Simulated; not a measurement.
A 48-atom cell of P on the Ru site in hcp Ru, charge 0, off equilibrium (a step of a relaxation). Computed with PBE, PAW (plane waves to 420 eV). 4×4×4 shifted k-points, no spin polarisation. The relaxation began from host sites. No random moves were made, so the symmetry of the orthorhombic defect cell (Pmm2) is held; this cell lacks the threefold axis of the hcp site.

```
48
Lattice="8.164 0.000 0.000 0.000 9.427 0.000 0.000 0.000 8.586" Properties=species:S:1:pos:R:3 pbc="T T T"
P      0.000     1.571     1.073
Ru     0.000     3.128     3.220
Ru     1.348     0.796     3.218
Ru     1.383     3.924     1.073
Ru     0.000     1.571     5.366
Ru     0.000     3.128     7.513
Ru     1.348     0.796     7.515
Ru     1.360     3.925     5.366
Ru     0.000     6.280     1.073
Ru     0.000     7.856     3.229
Ru     1.362     5.495     3.225
Ru     1.351     8.622     1.073
Ru     0.000     6.291     5.366
Ru     0.000     7.856     7.503
Ru     1.362     5.495     7.507
Ru     1.361     8.645     5.366
Ru     2.765     1.584     1.073
Ru     2.724     3.148     3.233
Ru     4.082     0.784     3.223
Ru     4.082     3.945     1.073
Ru     2.721     1.569     5.366
Ru     2.724     3.148     7.500
Ru     4.082     0.784     7.510
Ru     4.082     3.927     5.366
Ru     2.688     6.287     1.073
Ru     2.720     7.853     3.221
Ru     4.082     5.504     3.222
Ru     4.082     8.629     1.073
Ru     2.724     6.286     5.366
Ru     2.720     7.853     7.511
Ru     4.082     5.504     7.511
Ru     4.082     8.645     5.366
Ru     5.399     1.584     1.073
Ru     5.440     3.148     3.233
Ru     6.816     0.796     3.218
Ru     6.782     3.924     1.073
Ru     5.443     1.569     5.366
Ru     5.440     3.148     7.500
Ru     6.816     0.796     7.515
Ru     6.804     3.925     5.366
Ru     5.476     6.287     1.073
Ru     5.445     7.853     3.221
Ru     6.803     5.495     3.225
Ru     6.813     8.622     1.073
Ru     5.441     6.286     5.366
Ru     5.445     7.853     7.511
Ru     6.803     5.495     7.507
Ru     6.803     8.645     5.366
```

### Question
Which atoms (counted from 1) feel the largest forces, and how much energy is released by the end of this relaxation?

### Answer

| atom | Fx | Fy | Fz | size (eV/Å) |
|---|---|---|---|---|
| Ru20 | 0.00 | -0.20 | 0.00 | 0.20 |
| Ru3 | 0.06 | -0.03 | -0.09 | 0.11 |
| Ru7 | 0.06 | -0.03 | 0.09 | 0.11 |
| Ru35 | -0.06 | -0.03 | -0.09 | 0.11 |
| Ru39 | -0.06 | -0.03 | 0.09 | 0.11 |
| Ru44 | -0.08 | 0.06 | 0.00 | 0.10 |
| Ru12 | 0.08 | 0.06 | 0.00 | 0.10 |
| Ru28 | 0.00 | 0.10 | 0.00 | 0.10 |
| Ru36 | 0.08 | 0.02 | 0.00 | 0.08 |
| Ru4 | -0.08 | 0.02 | 0.00 | 0.08 |
| Ru6 | 0.00 | 0.04 | 0.06 | 0.07 |
| Ru2 | 0.00 | 0.04 | -0.06 | 0.07 |
| Ru25 | 0.07 | 0.01 | 0.00 | 0.07 |
| Ru41 | -0.07 | 0.01 | 0.00 | 0.07 |
| Ru33 | 0.01 | -0.06 | 0.00 | 0.06 |
| Ru17 | -0.01 | -0.06 | 0.00 | 0.06 |
| Ru24 | 0.00 | 0.05 | 0.00 | 0.05 |
| Ru19 | 0.00 | -0.03 | -0.02 | 0.03 |
| Ru23 | 0.00 | -0.03 | 0.02 | 0.03 |
| Ru10 | 0.00 | 0.02 | 0.02 | 0.03 |
| Ru14 | 0.00 | 0.02 | -0.02 | 0.03 |
| Ru13 | 0.00 | -0.03 | 0.00 | 0.03 |
| Ru32 | 0.00 | -0.03 | 0.00 | 0.03 |
| Ru31 | 0.00 | 0.03 | 0.00 | 0.03 |
| Ru27 | 0.00 | 0.03 | 0.00 | 0.03 |
| Ru46 | 0.00 | 0.00 | 0.02 | 0.02 |
| Ru42 | 0.00 | 0.00 | -0.02 | 0.02 |
| Ru30 | 0.00 | 0.00 | 0.02 | 0.02 |
| Ru26 | 0.00 | 0.00 | -0.02 | 0.02 |
| Ru8 | -0.02 | 0.00 | 0.00 | 0.02 |
| Ru40 | 0.02 | 0.00 | 0.00 | 0.02 |
| Ru9 | 0.00 | 0.02 | 0.00 | 0.02 |
| Ru29 | -0.02 | 0.00 | 0.00 | 0.02 |
| Ru45 | 0.02 | 0.00 | 0.00 | 0.02 |
| P1 | 0.00 | -0.02 | 0.00 | 0.02 |
| Ru48 | 0.01 | -0.01 | 0.00 | 0.01 |
| Ru16 | -0.01 | -0.01 | 0.00 | 0.01 |
| Ru22 | 0.00 | 0.00 | -0.01 | 0.01 |
| Ru18 | 0.00 | 0.00 | 0.01 | 0.01 |
| Ru34 | 0.00 | 0.00 | 0.01 | 0.01 |
| Ru38 | 0.00 | 0.00 | -0.01 | 0.01 |
| Ru43 | 0.00 | 0.01 | 0.00 | 0.01 |
| Ru15 | 0.00 | 0.01 | 0.00 | 0.01 |
| Ru11 | 0.00 | 0.01 | 0.00 | 0.01 |
| Ru47 | 0.00 | 0.01 | 0.00 | 0.01 |
| Ru21 | 0.00 | 0.00 | 0.00 | 0.00 |
| Ru37 | 0.00 | 0.00 | 0.00 | 0.00 |
| Ru5 | 0.00 | 0.00 | 0.00 | 0.00 |
Relaxation lowers the energy by 0.005 eV.
